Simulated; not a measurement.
We look at the energy to part O (C2/m) into free O2 molecules, per molecule. Reaction: 2 O (C2/m) → O2 (gas).

O (C2/m), 2 atoms in the cell; this is a cell whose start was taken from, or built on, an entry of a structure database, and that this text hasn't matched to a measured one; spin state with PBE: parallel moments, net moment 2.0 μB a cell (with one O2 molecule in the cell, all molecules are held ferromagnetic to each other; α-oxygen, the measured C2/m phase, is antiferromagnetic, and that order wasn't run, which can matter for energies this small), k-point mesh 14×14×14 on the run's own vectors.
```
O
1.0
   -3.06356    -1.79241    -0.01333
    3.06356    -1.79241     0.01333
    0.50797     1.79241     3.76551
O
2
Direct
  0.12762   0.01939   0.14702
  0.87238   0.98061   0.85298
```

An isolated O2 molecule (triplet) in a box of 11 × 11 × 13 Å.

Computed with an electronic-structure code (plane waves, PAW), the program's default PAW set, cutoff 420 eV, 500 eV for r2SCAN. The structures are at rest with PBE+D3(BJ); other levels are single points on them. HSE06 runs on coarser k-point meshes, mended by the PBE difference between the two meshes. Neutral cells; Fermi-Dirac smearing of at most 0.05 eV in the solids, energies taken to zero width. The lattices are those relaxed with PBE+D3(BJ), so at other levels the solids can be strained, which adds to the spread. A dispersion term (D3(BJ), or D4 for r2SCAN) was computed beside these levels and is taken off wherever the name lacks it. Nuclei at rest; no vibrational terms. Spin states are those reached from the starting moments, not proven ground states.

**Question.** Estimate the value that PBE returns for this input.

**Answer.** 0.01 eV, for 2 O (C2/m) → O2 (gas).

**Question.** List the value at the remaining levels and say how far they part.

**Answer.** 
```csv
Functional,value (eV),less PBE
r2SCAN,0.05,0.04
r2SCAN+D4,0.08,0.07
HSE06,0.01,0.00
```

The levels shown span 0.07 eV, from PBE (0.01) to r2SCAN+D4 (0.08).

The program is an electronic-structure code.
